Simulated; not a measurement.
Consider InHO₂ (space group Pnnm, No. 58; a = 4.521 Å, b = 5.282 Å, c = 3.287 Å; a cell from a computed database, its experimental status unchecked).

Perturbation: cell and atoms relaxed at a pressure of 7.5 GPa.

Levels (PAW): PBEsol (420 eV, no spin-orbit coupling); PBEsol+SOC (420 eV, spin-orbit coupling included).

The geometry is relaxed with PBEsol.

* **PBEsol band gap**: 2.26 eV
* **PBEsol electron mass**: 0.24 mₑ along a, 0.24 mₑ along b, 0.26 mₑ along c (at Γ)
* **PBEsol valence-band top at Γ**: 0.00, -0.09, -0.18 eV

Question: What does PBEsol+SOC give at this geometry for the band gap, electron mass and valence-band top at Γ?

Answer: The band gap is still 2.26 eV; the electron mass becomes 0.24 mₑ along a, 0.25 mₑ along b, 0.26 mₑ along c (at Γ) (PBEsol: 0.24 mₑ along a, 0.24 mₑ along b, 0.26 mₑ along c (at Γ)); the valence-band top at Γ (three highest Kramers pairs, from the VBM) remains 0.00, -0.09, -0.18 eV.

Single points use the geometry relaxed with PBEsol. Differences between runs with and without spin-orbit coupling are approximate. Load acts through the strain it causes; cell and atoms are relaxed under it. Effective masses come from finite differences of ±0.01 Å⁻¹. No phonon test of stability was made. No other phases were tried under pressure.
